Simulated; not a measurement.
Cell and atoms of molten W$_{16}$Si$_{12}$N$_{24}$: The frame is taken from the liquid, at a set temperature of 3300 K (mean kinetic temperature of the stretch 3175 K), run with the CHGNet potential and a short-range wall. N atoms were pushed apart under 1.9 Å during the dynamics, to hinder bonds among them. The volume is set by the preparation, not predicted. It is a model cell: composition and starting density were chosen by hand, and all elements were melted together. Formal charges leave 72 electrons over. Levels lie close to the Fermi energy in this frame, and no moments were tried. The stretch lasted under a few ps.

```
CELL_PARAMETERS angstrom
      8.53167     0.00000     0.00000
      0.00000     8.53167     0.00000
      0.00000     0.00000     8.53167
ATOMIC_POSITIONS crystal
  W  0.13489 0.32673 0.09992
  W  0.49131 0.15565 0.58325
  W  0.39621 0.47519 0.17866
  W  0.14593 0.80490 0.43265
  W  0.99353 0.19264 0.41461
  W  0.67236 0.63616 0.65182
  W  0.36187 0.77014 0.63287
  W  0.69562 0.36089 0.15863
  W  0.64809 0.35440 0.80077
  W  0.00815 0.67366 0.08456
  W  0.78051 0.93295 0.46732
  W  0.94127 0.81211 0.73354
  W  0.80504 0.67477 0.30684
  W  0.37250 0.45134 0.79324
  W  0.42872 0.79036 0.30912
  W  0.06920 0.54827 0.62049
  Si 0.65061 0.63548 0.96339
  Si 0.55912 0.06609 0.16037
  Si 0.69643 0.03178 0.78483
  Si 0.12322 0.47381 0.32761
  Si 0.84293 0.35675 0.59063
  Si 0.90078 0.00425 0.21555
  Si 0.41651 0.04466 0.86977
  Si 0.20561 0.04921 0.24652
  Si 0.34098 0.38601 0.47692
  Si 0.19124 0.22713 0.69137
  Si 0.90851 0.25956 0.92858
  Si 0.03658 0.99613 0.90667
  N  0.73005 0.10836 0.61432
  N  0.21082 0.11164 0.88338
  N  0.16403 0.48232 0.92586
  N  0.48208 0.71420 0.80103
  N  0.22238 0.04716 0.46710
  N  0.39146 0.93496 0.08162
  N  0.92016 0.24127 0.14904
  N  0.62441 0.62127 0.18916
  N  0.51601 0.96228 0.49612
  N  0.69469 0.91836 0.20485
  N  0.53602 0.41244 0.59436
  N  0.90285 0.07007 0.77228
  N  0.51810 0.44272 0.99483
  N  0.93570 0.73566 0.48869
  N  0.62062 0.68954 0.45272
  N  0.01510 0.31401 0.71874
  N  0.23924 0.66876 0.16830
  N  0.57781 0.16698 0.32496
  N  0.11851 0.79763 0.90427
  N  0.84008 0.63349 0.89562
  N  0.84037 0.39342 0.37027
  N  0.05323 0.89517 0.11825
  N  0.66917 0.17900 0.00933
  N  0.30140 0.24781 0.23987
```

Method: PBE, scalar-relativistic without spin-orbit coupling (plane waves to 420 eV, PAW). Sampling: one k-point at (1/4, 1/4, 1/4); Fermi-Dirac width 0.1 eV; no spin polarisation. One k-point is coarse where levels lie close to the Fermi energy, as here: forces can move by some tenths of an eV/Å on a denser mesh.

What static pressure (without the ions' kinetic part) does the frame have on this sampling and cutoff?

2.73 GPa

Give the forces on the atoms.


```json
[
 {"atom": "W1", "Fx": "-0.32", "Fy": "-1.16", "Fz": "-2.20"},
 {"atom": "W2", "Fx": "-1.63", "Fy": "1.69", "Fz": "-0.58"},
 {"atom": "W3", "Fx": "-2.48", "Fy": "1.94", "Fz": "3.37"},
 {"atom": "W4", "Fx": "-0.06", "Fy": "2.45", "Fz": "-1.77"},
 {"atom": "W5", "Fx": "0.94", "Fy": "-0.89", "Fz": "-1.84"},
 {"atom": "W6", "Fx": "1.35", "Fy": "-0.66", "Fz": "2.85"},
 {"atom": "W7", "Fx": "-1.86", "Fy": "1.74", "Fz": "-1.62"},
 {"atom": "W8", "Fx": "1.45", "Fy": "0.00", "Fz": "2.59"},
 {"atom": "W9", "Fx": "-0.28", "Fy": "-2.17", "Fz": "2.17"},
 {"atom": "W10", "Fx": "2.64", "Fy": "-2.04", "Fz": "-2.12"},
 {"atom": "W11", "Fx": "-2.25", "Fy": "1.33", "Fz": "0.11"},
 {"atom": "W12", "Fx": "-1.62", "Fy": "-4.58", "Fz": "-2.52"},
 {"atom": "W13", "Fx": "2.41", "Fy": "-2.44", "Fz": "-2.90"},
 {"atom": "W14", "Fx": "-2.20", "Fy": "2.75", "Fz": "-0.61"},
 {"atom": "W15", "Fx": "0.84", "Fy": "-1.50", "Fz": "-1.14"},
 {"atom": "W16", "Fx": "1.78", "Fy": "0.60", "Fz": "0.19"},
 {"atom": "Si17", "Fx": "-1.87", "Fy": "0.03", "Fz": "1.47"},
 {"atom": "Si18", "Fx": "-0.60", "Fy": "-1.66", "Fz": "-2.11"},
 {"atom": "Si19", "Fx": "-0.11", "Fy": "-2.50", "Fz": "3.99"},
 {"atom": "Si20", "Fx": "-1.53", "Fy": "2.49", "Fz": "1.28"},
 {"atom": "Si21", "Fx": "-0.37", "Fy": "1.24", "Fz": "-0.25"},
 {"atom": "Si22", "Fx": "-1.02", "Fy": "0.03", "Fz": "-0.30"},
 {"atom": "Si23", "Fx": "-1.97", "Fy": "-1.51", "Fz": "0.78"},
 {"atom": "Si24", "Fx": "2.48", "Fy": "0.26", "Fz": "-0.20"},
 {"atom": "Si25", "Fx": "1.18", "Fy": "1.00", "Fz": "0.11"},
 {"atom": "Si26", "Fx": "2.32", "Fy": "-1.19", "Fz": "0.51"},
 {"atom": "Si27", "Fx": "-0.92", "Fy": "0.65", "Fz": "-1.79"},
 {"atom": "Si28", "Fx": "5.77", "Fy": "0.37", "Fz": "3.89"},
 {"atom": "N29", "Fx": "-1.55", "Fy": "3.77", "Fz": "-4.53"},
 {"atom": "N30", "Fx": "-0.64", "Fy": "0.78", "Fz": "-1.21"},
 {"atom": "N31", "Fx": "0.97", "Fy": "-0.59", "Fz": "0.45"},
 {"atom": "N32", "Fx": "3.37", "Fy": "-2.35", "Fz": "3.13"},
 {"atom": "N33", "Fx": "-1.35", "Fy": "-0.03", "Fz": "-0.22"},
 {"atom": "N34", "Fx": "1.83", "Fy": "3.11", "Fz": "1.28"},
 {"atom": "N35", "Fx": "-1.21", "Fy": "-2.43", "Fz": "1.03"},
 {"atom": "N36", "Fx": "-2.97", "Fy": "-1.70", "Fz": "-3.43"},
 {"atom": "N37", "Fx": "0.07", "Fy": "-5.79", "Fz": "-1.23"},
 {"atom": "N38", "Fx": "3.85", "Fy": "-0.77", "Fz": "0.77"},
 {"atom": "N39", "Fx": "-1.15", "Fy": "-0.21", "Fz": "0.11"},
 {"atom": "N40", "Fx": "2.07", "Fy": "-1.67", "Fz": "4.25"},
 {"atom": "N41", "Fx": "1.38", "Fy": "0.22", "Fz": "-2.51"},
 {"atom": "N42", "Fx": "-0.77", "Fy": "-0.45", "Fz": "3.51"},
 {"atom": "N43", "Fx": "-2.88", "Fy": "1.73", "Fz": "-0.97"},
 {"atom": "N44", "Fx": "-1.49", "Fy": "1.59", "Fz": "-1.78"},
 {"atom": "N45", "Fx": "2.36", "Fy": "-0.31", "Fz": "3.03"},
 {"atom": "N46", "Fx": "1.09", "Fy": "3.25", "Fz": "0.83"},
 {"atom": "N47", "Fx": "-1.03", "Fy": "0.29", "Fz": "-3.46"},
 {"atom": "N48", "Fx": "0.51", "Fy": "1.69", "Fz": "0.40"},
 {"atom": "N49", "Fx": "-1.49", "Fy": "0.39", "Fz": "0.53"},
 {"atom": "N50", "Fx": "-2.14", "Fy": "4.81", "Fz": "1.22"},
 {"atom": "N51", "Fx": "-1.79", "Fy": "-1.13", "Fz": "-0.59"},
 {"atom": "N52", "Fx": "0.88", "Fy": "-0.47", "Fz": "-1.99"}
]
```
(forces in eV/Å)
